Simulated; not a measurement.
Results of PBE0 (PAW) for antifluorite Li₂Te.

Run with plane-wave cutoff 460 eV, 8×8×8 k mesh, Fermi–Dirac smearing 0.01 eV, scalar-relativistic PAW data made under PBE.

Computed points:

```json
[
 {"V (Å³/atom)": "21.554", "E − E_lowest (meV/atom)": "5.31"},
 {"V (Å³/atom)": "22.122", "E − E_lowest (meV/atom)": "1.28"},
 {"V (Å³/atom)": "22.414", "E − E_lowest (meV/atom)": "0.30"},
 {"V (Å³/atom)": "22.689", "E − E_lowest (meV/atom)": "0.00"},
 {"V (Å³/atom)": "23.256", "E − E_lowest (meV/atom)": "1.16"},
 {"V (Å³/atom)": "23.823", "E − E_lowest (meV/atom)": "4.47"}
]
```

What bulk modulus B0 and pressure derivative B′ does a third-order Birch–Murnaghan fit give?

V0 = 22.691 Å³/atom, B0 = 27.5 GPa, B′ = 3.9 (fit to the energies at full precision).

Measured, for comparison: equilibrium volume per atom 23.06 Å³/atom (temperature not stated, no zero-point or thermal correction; as tabulated in Syrotyuk et al. (2015), arXiv:1510.06546). Computed less measured: equilibrium volume per atom -1.6 %. A static lattice is as a rule a little smaller and stiffer than an uncorrected measurement, which can account for part of this in the equilibrium volume per atom.

Spin–orbit coupling is not included.

Static lattice: no zero-point or thermal effects.

It cost about 16 core-minutes (a rough figure) of CPU time.

The program is a first-principles code.
